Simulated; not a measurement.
Start of a relaxation of zinc blende ZnTe, (111) cell, strained to MgSe (held in plane at the lattice of MgSe):

```yaml
crystal:
  lattice:
    - [4.23909, 0.00000, 0.00000]
    - [-2.11954, 3.67116, 0.00000]
    - [0.00000, 0.00000, 10.91314]
  atoms:
    - { symbol: Zn, position: [0.00000, 0.00000, 0.00000] }
    - { symbol: Te, position: [0.00000, 0.00000, 0.25000] }
    - { symbol: Zn, position: [0.33333, 0.66667, 0.33333] }
    - { symbol: Te, position: [0.33333, 0.66667, 0.58333] }
    - { symbol: Zn, position: [0.66667, 0.33333, 0.66667] }
    - { symbol: Te, position: [0.66667, 0.33333, 0.91667] }
```

All values below come from PBE (plane waves to 420 eV, PAW). Spin–orbit coupling is left out. Its k-point mesh 9×9×3, Fermi–Dirac width 0.01 eV.

Held fixed: cell quantities a, b, angles; free forces relaxed under 0.01 eV/Å.

**Question.** What does it relax into, and how much energy is released?

**Answer.** The energy falls by 0.024 eV, and the end has space group R3m, which the start had and the run cannot lower.

```yaml
crystal:
  lattice:
    - [4.23909, 0.00000, 0.00000]
    - [-2.11954, 3.67116, 0.00000]
    - [0.00000, 0.00000, 10.89044]
  atoms:
    - { symbol: Zn, position: [0.00000, 0.00000, 0.00263] }
    - { symbol: Te, position: [0.00000, 0.00000, 0.24737] }
    - { symbol: Zn, position: [0.33333, 0.66667, 0.33596] }
    - { symbol: Te, position: [0.33333, 0.66667, 0.58071] }
    - { symbol: Zn, position: [0.66667, 0.33333, 0.66929] }
    - { symbol: Te, position: [0.66667, 0.33333, 0.91404] }
```
